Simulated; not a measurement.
Ti on the Hf site + O vacancy (Ti_Hf+V_O) in monoclinic HfO2 (start: the Hf site; O(1) 2.05 Å away; 96-site cell, 2×2×2 shifted sampling). Level of theory: PBE, PAW (plane waves to 420 eV). Total energies of the localised charge states, counted from that of charge +2, and their image corrections (point charge with alignment); the host's valence-band maximum lies at 13.691 eV on the cells' energy zero and its gap is 4.04 eV.

```
charge         moment (μB)  E − E(first) (eV)  correction (eV)
------  ------------------  -----------------  ---------------
+2      not spin-polarised              0.000           -0.221
+1                     1.0             16.259           -0.191
0       not spin-polarised             32.640            0.000
```

Question: Derive the transition levels above the valence-band maximum and say which of them are thermodynamic.

Answer: A level is the Fermi energy at which two charges have equal formation energy: ε(q/q′) = [E(q′) + corr(q′) − E(q) − corr(q)] / (q − q′) − E_VBM.
ε(+2/+1) = [(16.259 + -0.191) − (0.000 + -0.221)] / 1 − 13.691 = 2.60 eV
ε(+1/0) = [(32.640 + 0.000) − (16.259 + -0.191)] / 1 − 13.691 = 2.88 eV
Thermodynamic levels at least 0.1 eV inside the gap: (+2/+1) at 2.60 eV; (+1/0) at 2.88 eV. They hold to tenths of an eV in this cell. Charges with a result: +2, +1, 0. Others weren't obtained, and one of them could lie lower, also by skipping a charge. The geometries come from one start. Flagged in the runs: a host whose relaxation on this sampling wasn't shown to rest, a strain field that reaches the edge of the cell.
